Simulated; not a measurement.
A zone-centre phonon calculation of InBi2S4Cl (C2/m, 8 atoms in the cell) with the program.

Method of the run: LDA (PW92), default PAW files made with PBE (plane waves).

```xyz
8
Lattice="6.3203 -1.9773 0.0000 6.3203 1.9773 0.0000 -3.7222 0.0000 7.7950" Properties=species:S:1:pos:R:3 pbc="T T T"
In     0.0000     0.0000     0.0000
Bi     9.0334     0.0000     2.1449
Bi    -0.1150     0.0000     5.6501
S      0.8860     0.0000     2.4701
S      8.0324     0.0000     5.3249
S      4.5338     0.0000     0.4216
S      4.3847     0.0000     7.3734
Cl     4.4592     0.0000     3.8975
```

Reference input (self-consistent single point, DFT, LDA (PW92), plane waves, default PAW files made with PBE): basis.ecutwfc = 420 eV; kpoints.mp_grid.grid = 6 6 2; hamiltonian.xc = lda; hamiltonian.pseudopotentials = {kind: paw} (the program's default PAW files); scf.occupations.method = fermi_dirac; scf.occupations.width = 0.02 eV. This run's input differs from it in these lines:

Input:
```diff
@@ -16,3 +16,3 @@
 basis:
-  ecutwfc: 420.0
+  ecutwfc: 210.0
 kpoints:
@@ -23,7 +23,7 @@
 scf:
-  occupations: { method: fermi_dirac, width: 0.02 }
-output:
-  forces: true
-  eigenvalues: true
-  stress: true
+  occupations: { method: fixed }
+phonons:
+  method: dfpt
+  dielectric: true
+  rigid_motions: translations
```

Output, abridged:

```
SCF iter   1: F=—  HF=-34138.112464 eV  |F-HF|=—  |Δ(HF+E_count)|=         —  Δρ=3.99e-2  dr2=1.40e0  ethr=1.77e-3  ⟨swp⟩=5.0  Hψ=5775  notcnv=0  defer=234
all-band conjugate gradients solve this SCF's bands
preconditioner: auto → Resta (q_TF=auto, 2.322 Å⁻¹)
SCF iter   2: F=—  HF=-34137.391532 eV  |F-HF|=—  |Δ(HF+E_count)|=   7.21e-1  Δρ=1.55e-2  dr2=1.78e-1  ethr=1.77e-3  ⟨swp⟩=2.0  Hψ=3695  notcnv=0  defer=226
   [... lines left out ...]
SCF iter   8: F=—  HF=-34137.299361 eV  |F-HF|=—  |Δ(HF+E_count)|=   2.08e-7  Δρ=5.07e-6  dr2=7.41e-8  ethr=2.14e-9  ⟨swp⟩=2.0  Hψ=2138  notcnv=0  defer=42
SCF iter   9: F=—  HF=-34137.299361 eV  |F-HF|=—  |Δ(HF+E_count)|=  8.00e-11  Δρ=1.33e-6  dr2=4.63e-9  ethr=1.00e-10  ⟨swp⟩=2.0  Hψ=2806  notcnv=0  defer=42
SCF iter  10: F=—  HF=-34137.299361 eV  |F-HF|=—  |Δ(HF+E_count)|=  2.91e-10  Δρ=4.39e-7  dr2=5.48e-10  ethr=6.26e-12  ⟨swp⟩=2.0  Hψ=2821  notcnv=0  defer=42
SCF iter  11: F=-34137.299361 eV  HF=-34137.299361 eV  |F-HF|=0.00e0  |Δ(HF+E_count)|=  6.55e-11  Δρ=1.09e-7  dr2=3.04e-11  ethr=1.00e-12  ⟨swp⟩=13.1  Hψ=10480  notcnv=0
SCF 1 converged in 11 iterations: F = -34137.299361 eV  dr2 = 3.04e-11
DFPT response loops at Γ: preconditioner auto → Resta (q_TF=auto, 2.322 Å⁻¹)  ε∞=6.2 (no band partly filled) …
── the response to a field inside a basis, on 8×8×4 k-points: an SCF that follows is theirs, and a resumed run solves both again ──
Crystal: 8 atoms, lattice volume = 194.830 Å³
Bands: 38, of which v1, the nominal top of the filled ones, is band 37 counted from 1 (36 counted from 0)
k-points: 72 of 256
Initial density: handed on by an earlier stage of this run
Initial wavefunctions: pseudopotential atomic-orbital guess (no wavefunctions were taken with the density)
Eigensolver: Dense (72 Hₖ)
   [... lines left out ...]
WARN: field response: ε∞ stands inside a basis, on 8×8×4 points …
Free energy (F): -34137.299361 eV
Fermi energy:    6.552421 eV
   [... lines left out ...]
         38.53      1             0.0000
         38.73      1             0.0000
         44.61      1             7.0658
   [... 18 lines left out ...]
  optical modes at Γ + LO–TO along q̂ = [0.0000, 0.0000, 1.0000]:
      ω (cm⁻¹)  modes    IR ((D/Å)²/amu)
         38.53      1             0.0000
         38.73      1             0.0000
         62.44      1             2.5238
   [... 18 lines left out ...]
```

The run's two SCFs took 19 iterations in all, 11 of them for the first.

Summary of the result:
* **Free energy E − TS (on the zero of these files)**: -34137.2994 eV
* **Top of the valence band (on the code's own zero)**: 6.55 eV
* **Gap on the k-point mesh**: 1.54 eV
* **Zone-centre frequencies (cm⁻¹; negative means imaginary)**: 0, 0, 0, 39, 39, 45, 71, 82, 82, 87, 97, 126, 131, 149, 180, 195, 199, 205, 212, 227, 241, 244, 256, 256
* **ε∞ from the field response on 8×8×4 k-points, which may be far from converged (xx, yy, zz)**: 9.76, 11.5, 10.3
* **Born charges at this mesh (mean of the diagonal, e)**: In 4.18, Bi 4.75, Bi 4.75, S -2.56, S -2.56, S -3.00, S -3.00, Cl -2.54

The starting cell comes from a database of computed structures (which also holds hypothetical and non-ambient phases and stackings), without a prior relaxation at this level. Its lattice was rescaled by up to half a per cent. Spin-orbit coupling is off. The cutoff is half the reference input's 420 eV, so the total energy is far from converged and the frequencies can't be taken as converged either. The frequencies listed for the zone centre hold no LO-TO term.

Cost on one core of a shared machine: roughly 9 min.
